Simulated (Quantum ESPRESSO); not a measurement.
**Worked example: self-consistent single point of La (P-1, 2 atoms in the cell) in Quantum ESPRESSO**

Level of theory: PBE, GBRV 1.5 ultrasoft (PBE) pseudopotentials (plane waves; Quantum ESPRESSO 7.5).

This input was run:

```fortran
&CONTROL
    calculation = 'scf'
    prefix = 'scf'
    outdir = './work'
    pseudo_dir = './'
    tprnfor = .true.
    tstress = .true.
/
&SYSTEM
    ibrav = 0
    nat = 2
    ntyp = 1
    ecutwfc = 40
    ecutrho = 200
    occupations = 'smearing'
    smearing = 'fd'
    degauss = 0.0099958
/
&ELECTRONS
    conv_thr = 1.0d-10
    mixing_beta = 0.7
/
ATOMIC_SPECIES
La   138.9055  la_pbe_v1.uspp.F.UPF
CELL_PARAMETERS {angstrom}
   3.76095300     0.00000000     0.00000000
  -1.88047600     3.25708000     0.00000000
   0.00000000     0.00000000     6.10626000
ATOMIC_POSITIONS {crystal}
La    0.32744700    0.66718000    0.24972000
La    0.67255300    0.33282000    0.75028000
K_POINTS {automatic}
7 7 4  0 0 0
```

Log, with long lists cut:

```
     Message from routine setup:
     using ibrav=0 with symmetry is DISCOURAGED, use correct ibrav instead
     G-vector sticks info
     --------------------
     sticks:   dense  smooth     PW     G-vecs:    dense   smooth      PW
     Sum         685     559    163                24051    17297    2803

     bravais-lattice index     =            0
     lattice parameter (alat)  =       7.1072  a.u.
     unit-cell volume          =     504.7755 (a.u.)^3
     number of atoms/cell      =            2
     number of atomic types    =            1
     number of electrons       =        22.00
     number of Kohn-Sham states=           15
     kinetic-energy cutoff     =      40.0000  Ry
     charge density cutoff     =     200.0000  Ry
     scf convergence threshold =      1.0E-10
     mixing beta               =       0.7000
     number of iterations used =            8  plain     mixing
     Exchange-correlation= SLA  PW   PBE  PBE
                           (   1   4   3   4   0   0   0)

     crystal axes: (cart. coord. in units of alat)
               a(1) = (   1.000000   0.000000   0.000000 )
               a(2) = (  -0.500000   0.866025   0.000000 )
               a(3) = (   0.000000   0.000000   1.623594 )

     reciprocal axes: (cart. coord. in units 2 pi/alat)
               b(1) = (  1.000000  0.577350 -0.000000 )
               b(2) = (  0.000000  1.154701  0.000000 )
               b(3) = (  0.000000 -0.000000  0.615918 )

     ./la_pbe_v1.uspp.F.UPF
     Pseudo is Ultrasoft + core correction, Zval = 11.0
     Using radial grid of  995 points,  8 beta functions with:
     Q(r) pseudized with  8 coefficients,  rinner =    1.700   1.700   1.700
                                                       1.700   1.700   1.700
                                                       1.700

     atomic species   valence    mass     pseudopotential
     La               11.00   138.90550     La( 1.00)

      2 Sym. Ops., with inversion, found

   Cartesian axes

     site n.     atom                  positions (alat units)
         1        La     tau(   1) = (  -0.0061429   0.5777947   0.4054438  )
         2        La     tau(   2) = (   0.5061430   0.2882305   1.2181500  )

     number of k points=    99  Fermi-Dirac smearing, width (Ry)=  0.0100
                       cart. coord. in units 2pi/alat
        k(    1) = (   0.0000000   0.0000000   0.0000000), wk =   0.0102041
        k(    2) = (   0.0000000   0.0000000   0.1539794), wk =   0.0204082
        k(    3) = (   0.0000000   0.0000000  -0.3079588), wk =   0.0102041
   [... 96 lines left out ...]

     Dense  grid:    24051 G-vectors     FFT dimensions: (  32,  32,  54)

     Smooth grid:    17297 G-vectors     FFT dimensions: (  30,  30,  48)

     Initial potential from superposition of free atoms

     starting charge      21.9359, renormalised to      22.0000

     negative rho (up, down):  1.380E-01 0.000E+00

     Self-consistent Calculation

     iteration #  1     ecut=    40.00 Ry     beta= 0.70
     Davidson diagonalization with overlap
     ethr =  1.00E-02,  avg # of iterations =  2.0

     Threshold (ethr) on eigenvalues was too large:
     Diagonalizing with lowered threshold

     Davidson diagonalization with overlap
     ethr =  3.23E-05,  avg # of iterations =  5.2

     negative rho (up, down):  1.146E-01 0.000E+00

     total energy              =    -205.13928878 Ry
     estimated scf accuracy    <       0.01109031 Ry

     iteration #  2     ecut=    40.00 Ry     beta= 0.70
     Davidson diagonalization with overlap
     ethr =  5.04E-05,  avg # of iterations =  4.0

     negative rho (up, down):  1.060E-01 0.000E+00

     total energy              =    -205.14099521 Ry
     estimated scf accuracy    <       0.00060900 Ry

     iteration #  3     ecut=    40.00 Ry     beta= 0.70
     Davidson diagonalization with overlap
     c_bands:  1 eigenvalues not converged
     ethr =  2.77E-06,  avg # of iterations =  7.3

     negative rho (up, down):  1.049E-01 0.000E+00

     total energy              =    -205.14095507 Ry
     estimated scf accuracy    <       0.00204817 Ry

   [... 6 blocks of this kind left out ...]

     iteration # 10     ecut=    40.00 Ry     beta= 0.70
     Davidson diagonalization with overlap
     ethr =  2.19E-10,  avg # of iterations =  3.3

     negative rho (up, down):  1.024E-01 0.000E+00

     total energy              =    -205.14129499 Ry
     estimated scf accuracy    <          2.0E-09 Ry

     iteration # 11     ecut=    40.00 Ry     beta= 0.70
     Davidson diagonalization with overlap
     ethr =  9.13E-12,  avg # of iterations =  5.9

     negative rho (up, down):  1.024E-01 0.000E+00

     End of self-consistent calculation

          k = 0.0000 0.0000 0.0000 (  2165 PWs)   bands (ev):

   -21.7628 -21.5692  -6.0635  -4.9020  -4.8853  -4.7223  -4.7092  -4.6926
     7.9316   9.4033  12.3015  12.4971  12.5198  12.8759  12.9103

          k = 0.0000 0.0000 0.1540 (  2153 PWs)   bands (ev):

   -21.7352 -21.5983  -5.8830  -4.9188  -4.8738  -4.8612  -4.7465  -4.7379
     8.3790   9.4743  12.0683  12.4058  12.4756  12.4870  12.6499

   [... 97 blocks of this kind left out ...]

     the Fermi energy is    11.1488 ev

!    total energy              =    -205.14129500 Ry
     estimated scf accuracy    <          6.1E-11 Ry
     smearing contrib. (-TS)   =      -0.01773959 Ry
     internal energy E=F+TS    =    -205.12355541 Ry

     The total energy is F=E-TS. E is the sum of the following terms:
     one-electron contribution =     -10.63479785 Ry
     hartree contribution      =      14.56098073 Ry
     xc contribution           =     -98.45345615 Ry
     ewald contribution        =    -110.59628214 Ry

     convergence has been achieved in  11 iterations

     negative rho (up, down):  1.024E-01 0.000E+00

     Forces acting on atoms (cartesian axes, Ry/au):

     atom    1 type  1   force =     0.00013157   -0.00001787    0.00018673
     atom    2 type  1   force =    -0.00013157    0.00001787   -0.00018673

     Total force =     0.000324     Total SCF correction =     0.000024

     negative rho (up, down):  1.024E-01 0.000E+00
          total   stress  (Ry/bohr**3)                   (kbar)     P=        6.00
   0.00003225   0.00000477   0.00000008            4.74        0.70        0.01
   0.00000477   0.00003293  -0.00000001            0.70        4.84       -0.00
   0.00000008  -0.00000001   0.00005722            0.01       -0.00        8.42

   JOB DONE.
```

The run converged in 11 iterations.

The starting cell was generated: these elements placed on a structure prototype, without a prior relaxation; it need not be a known phase or ordering of this composition. Its atoms were displaced at random from the sites of space group no. 194.

Cost on one core of a shared machine: roughly 2 min.
